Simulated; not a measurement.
We look at the energy of the reaction as written. Reaction: 2 Se (P3₁21) + Pt (fcc) → cell A. The sign is products less reactants.

Cell A: a layer of PtSe2 (CdI2 type, P-3m1), 3 atoms, hexagonal cell of 3.77 Å (12.3 Å²), symmetry P-3m1 within 0.02 Å, 2.6 Å thick under 16 Å of vacuum, in-plane vectors held at the crystal's; planes from bottom to top: Se | Pt | Se; all atoms within 0.5 Å of the crystal's sites, in a cell too small to show a reconstruction; spin state with PBE: run without spin, k-point mesh 9×9×1.
```yaml
crystal:
  lattice:
    - [3.77122, 0.00000, 0.00000]
    - [-1.88561, 3.26598, 0.00000]
    - [0.00000, 0.00000, 18.17483]
  atoms:
    - { symbol: Se, position: [0.66667, 0.33333, 0.42907] }
    - { symbol: Pt, position: [0.00000, 0.00000, 0.50000] }
    - { symbol: Se, position: [0.33333, 0.66667, 0.57093] }
```

Reference: Se (P3₁21), 3 atoms in the cell, k-point mesh 12×12×8 on the run's own vectors. Conventional cell: a = 4.066 Å, b = 4.066 Å, c = 5.130 Å, α = 90.00°, β = 90.00°, γ = 120.00°.

Reference: Pt (fcc, Fm-3m), 1 atom in the cell, k-point mesh 26×26×26 on the run's own vectors. Conventional cell: a = b = c = 3.9300 Å, α = β = γ = 90.00°.

Plane-wave PAW calculations with the program, its PAW set soft_1, cutoff 420 eV, 500 eV for r2SCAN. The structures are at rest with PBE+D3(BJ), within the held lattices; other levels are single points on them. HSE06 runs on coarser k-point meshes, mended by the PBE difference between the two meshes. Some cells are metallic or hold partly filled levels, where a hybrid on a coarse mesh is less sure. Neutral cells; Fermi-Dirac smearing of at most 0.10 eV in the solids, energies taken to zero width. The lattices are those relaxed with PBE+D3(BJ), so at other levels the solids can be strained, which adds to the spread. A dispersion term (D3(BJ), or D4 for r2SCAN) was computed beside these levels and is taken off wherever the name lacks it. Space groups of crystals are read within 0.01 Å. Nuclei at rest; no vibrational terms. The runs are scalar-relativistic, without spin-orbit coupling.

Problem. What is the computed value (PBE)?

Solution. -1.25 eV, for 2 Se (P3₁21) + Pt (fcc) → cell A.

Problem. List the value at the remaining levels and say how far they part.

Solution. 
```tsv
Functional	value (eV)	less PBE
PBE+D3(BJ)	-0.63	0.62
r2SCAN	-1.37	-0.12
r2SCAN+D4	-1.13	0.12
HSE06	-1.61	-0.36
```

The levels shown span 0.98 eV, from HSE06 (-1.61) to PBE+D3(BJ) (-0.63).
